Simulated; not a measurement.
Cell and atoms of amorphous Si₂₄O₄₈H₂: The frame is taken from the quench, at a set temperature of 300 K (mean kinetic temperature of the stretch 372 K), run with the CHGNet potential and a short-range wall. O atoms were pushed apart under 1.9 Å during the dynamics, to hinder bonds among them. The volume is set by the preparation, not predicted. It is a model cell: composition and starting density were chosen by hand, and all elements were melted together. Formal charges leave 2 electrons over. The stretch lasted under a few ps.

```xyz
74
Lattice="10.3178 0.0000 0.0000 0.0000 10.3178 0.0000 0.0000 0.0000 10.3178" Properties=species:S:1:pos:R:3 pbc="T T T"
Si     1.4133     5.8108     4.6767
Si     3.0543     0.6913     9.0625
Si     8.7904     3.6774     4.4528
Si     4.9755     8.9313     8.5709
Si     4.1008     5.9914     8.3369
Si     6.3751     9.9587     2.4592
Si     9.7696     5.2352     2.2816
Si     3.4968     0.9791     3.6167
Si     1.0741     1.7337     9.9533
Si     4.5229     0.4942     6.4908
Si     0.3469     7.8306     1.7431
Si     1.2991     6.7524     9.3600
Si     0.8144     9.7515     3.1711
Si     6.4676     3.9087     8.7256
Si     4.3197     6.4567     5.2163
Si     9.4489     2.9657     0.1850
Si     6.4009     7.4605     4.3099
Si     0.2615     9.4830     8.4216
Si     7.2541     1.9915     6.3139
Si     8.9659     6.4371     5.6839
Si     1.3718     2.9392     4.7536
Si     7.7141     9.1579     9.8673
Si    10.2444     0.7148     5.8926
Si     8.6260     6.3761     8.7359
O      0.8617     5.3572     3.1740
O      5.5170     5.9663     4.1706
O      1.2767     7.2913     0.5576
O      2.6008     5.9266     8.9338
O      4.8485     0.4387     2.7294
O      8.0169     7.5401     9.6864
O      4.5185     9.3250     7.1243
O      3.7203     1.3827     7.7256
O      0.1768     2.8267     9.1222
O      6.0764     0.8723     6.2147
O      8.7992     1.3651     6.5721
O      9.1898     9.7651     9.2661
O      8.9339     4.8189     5.6904
O      3.7641     9.6464     9.5262
O      7.7167     5.0104     8.9624
O     10.2156     0.0615     4.4082
O      8.5385     6.8290     7.1616
O      7.4578     2.7610     4.8298
O      2.8415     6.5470     4.6046
O      5.1797     7.9285     5.3720
O      6.8329     3.1205     7.3497
O      1.1909     8.1332     8.4854
O      1.3653     0.3904     8.9485
O      2.6914     1.7857    10.1767
O      5.0846     4.7496     8.8199
O      2.2265     0.1423     2.9592
O      6.3720     9.5931     8.9716
O      7.2709     9.6889     0.9923
O      0.0982     9.7269     6.8241
O     10.1484     2.8930     4.2437
O      1.6441     4.3769     5.4910
O      6.2598     8.4106     3.0346
O     10.0603     4.3120     0.9514
O     10.2080     5.9802     9.1952
O     10.2120     9.3954     1.7914
O      4.9157     7.3378     8.9489
O      6.2974     2.9179    10.0522
O      0.0838     1.6489     0.8944
O      3.6979     0.4543     5.1178
O      7.3909     0.4733     3.3146
O      4.0565     5.8760     6.7075
O      0.2363     6.6607     5.3873
O      9.4119     6.7429     1.8143
O      2.6240     2.4761     3.7632
O      1.2457     1.7384     5.9191
O      8.5557     4.5147     3.0573
O      1.0827     8.0671     3.2328
O      8.0029     7.2024     4.6313
H      7.1083     1.3196     3.6295
H      5.6981     2.1411    10.1057
```

Computed with PBE, scalar-relativistic without spin-orbit coupling (plane waves to 420 eV, PAW). Sampling: the zone centre alone; Fermi-Dirac width 0.02 eV; no spin polarisation.

Question: What static pressure (without the ions' kinetic part) does the frame have on this sampling and cutoff?

Answer: 0.17 GPa

Question: Give the DFT forces beside those of the CHGNet potential, and the mean absolute difference of the components.

Answer: 
```tsv
atom	Fx	Fy	Fz	Fx CHGNet	Fy CHGNet	Fz CHGNet
Si1	-0.79	-0.36	-0.94	-0.43	-0.31	-0.68
Si2	1.77	-0.36	-0.99	1.73	-0.63	-1.13
Si3	-2.13	2.25	0.80	-1.92	1.94	1.06
Si4	-0.93	-1.28	2.54	-0.95	-1.14	2.14
Si5	2.42	-0.54	0.20	2.38	-0.28	-0.10
Si6	-0.69	-1.33	-1.08	-0.96	-1.39	-1.07
Si7	1.38	-1.24	-1.80	1.38	-0.46	-1.10
Si8	-1.51	-0.40	-1.68	-1.35	-0.33	-1.37
Si9	-1.83	2.12	0.84	-1.55	1.23	0.42
Si10	-0.47	0.15	0.88	-0.57	0.02	0.45
Si11	-0.64	-0.82	1.79	-0.63	-0.60	1.68
Si12	-1.48	0.30	0.14	-1.43	0.58	0.16
Si13	-1.48	-1.51	0.26	-1.02	-1.39	0.48
Si14	1.07	0.50	2.23	0.63	0.97	1.33
Si15	1.32	1.53	0.12	1.07	1.33	0.09
Si16	-2.01	0.01	0.15	0.65	0.38	0.55
Si17	-1.54	-1.60	0.30	-1.33	-1.25	0.30
Si18	-0.40	-0.43	-0.58	-0.39	-0.47	-0.58
Si19	2.27	-0.06	-1.02	2.13	-0.39	-1.23
Si20	1.28	-1.00	-0.19	1.09	-0.66	-0.35
Si21	1.24	-0.93	1.40	1.39	-0.97	1.20
Si22	0.51	-0.39	-0.87	0.39	-0.33	-0.75
Si23	-0.92	1.27	0.18	-0.81	1.10	0.17
Si24	0.26	-2.30	0.56	0.46	-1.64	0.41
O25	-0.19	-0.30	0.18	-0.36	-0.43	-0.09
O26	0.57	-0.35	-0.08	0.53	-0.61	-0.16
O27	1.26	0.31	0.57	1.34	0.27	0.59
O28	0.20	-0.26	0.08	0.20	-0.34	0.10
O29	-0.09	0.50	-0.21	0.06	0.37	-0.38
O30	-0.42	0.92	0.27	-0.49	0.73	0.17
O31	-0.57	0.38	-1.01	-0.50	0.42	-0.86
O32	0.51	-0.75	-0.75	0.41	-0.65	-0.52
O33	1.27	-0.32	-0.27	0.57	-0.19	-0.29
O34	0.10	0.53	-0.03	0.17	0.54	0.11
O35	-0.06	-0.15	-1.05	-0.05	-0.08	-0.97
O36	0.12	-0.34	-0.19	0.09	-0.23	-0.16
O37	-0.90	-2.01	-1.38	-0.96	-2.13	-1.47
O38	0.57	0.01	0.03	0.42	0.04	0.06
O39	-0.27	0.07	-0.35	-0.23	-0.27	-0.17
O40	0.40	-0.54	-1.39	0.27	-0.39	-1.29
O41	-0.20	1.08	1.64	-0.17	0.92	1.72
O42	0.27	-0.17	0.01	0.24	-0.08	0.05
O43	0.10	0.18	-0.45	-0.14	0.13	-0.49
O44	0.69	-0.48	-0.31	0.65	-0.24	-0.01
O45	-0.58	0.32	0.53	-0.55	0.43	0.92
O46	-0.57	1.10	-0.27	-0.49	1.07	-0.21
O47	-0.98	-1.54	-0.91	-1.02	-1.09	-0.62
O48	1.01	0.97	0.72	0.39	1.29	0.87
O49	-1.46	0.85	-0.90	-1.30	0.63	-0.74
O50	0.80	0.22	-0.14	0.61	0.23	-0.15
O51	1.64	-0.08	-0.12	1.64	-0.08	-0.06
O52	-1.35	0.40	1.70	-1.11	0.36	1.50
O53	0.45	-0.34	1.21	0.48	-0.41	1.33
O54	0.59	-0.86	-0.77	0.53	-0.74	-0.88
O55	0.18	-0.11	-0.68	0.10	-0.13	-0.59
O56	0.10	0.99	-1.02	0.15	1.01	-1.12
O57	0.54	0.95	1.35	-0.34	0.01	0.77
O58	-1.60	0.31	-1.39	-1.60	0.16	-1.44
O59	-0.16	1.42	-0.75	-0.26	1.55	-0.89
O60	-0.77	-0.09	-1.16	-0.77	-0.23	-1.03
O61	0.10	-0.25	-0.56	0.53	-0.41	-0.42
O62	0.69	-0.33	0.50	-0.15	-0.12	0.40
O63	0.39	0.20	0.72	0.35	0.19	0.83
O64	1.45	-0.16	0.43	1.60	-0.34	0.46
O65	0.25	-0.03	0.50	0.28	-0.13	0.72
O66	0.00	1.06	0.55	0.07	1.01	0.47
O67	0.18	1.07	0.27	0.03	0.75	0.19
O68	1.13	-0.42	-0.02	0.85	-0.25	-0.04
O69	-0.82	-0.27	0.28	-0.85	-0.17	0.40
O70	-0.84	-0.28	1.12	-0.76	-0.31	0.89
O71	0.50	0.33	0.11	0.53	0.02	0.06
O72	-1.21	0.53	-0.07	-1.10	0.40	0.01
H73	-0.15	1.40	0.56	-0.27	1.53	0.62
H74	0.36	0.73	-0.33	0.39	0.65	-0.30
```
(forces in eV/Å)
Mean absolute difference 0.178 eV/Å against an r.m.s. DFT component of 0.93 eV/Å.
